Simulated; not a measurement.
The parent structure is a 24-atom supercell of AlN in the wurtzite structure (space group P6_3mc, No. 186; a = 3.130 Å, c = 5.017 Å) at its relaxed geometry.

Calculations: Kohn–Sham DFT with the PBE functional, run with PAW and 420 eV plane waves, scalar-relativistic without spin-orbit coupling, earlier PAW set.

It is then changed as follows: one H atom is added in an open site, starting 1.84 Å from the nearest host atom, atoms relaxed at fixed cell, starting from a slightly rattled geometry.

Q: How does this affect the final site of the added atom?

A: The final site of the added atom is 3 Al at 1.95 Å (trigonal pyramidal).

Q: Estimate the effect on the largest displacement of a host atom from its site in the perfect cell.

A: The largest displacement of a host atom from its site in the perfect cell comes out as 0.04 Å.

Other magnetic orders, which the real material may have, were not ruled out. The cell is small, so the values are those of an ordered compound at a high defect concentration; dilute-limit values will differ. The defect cell is spin-polarised and ends with 1.0 μB.
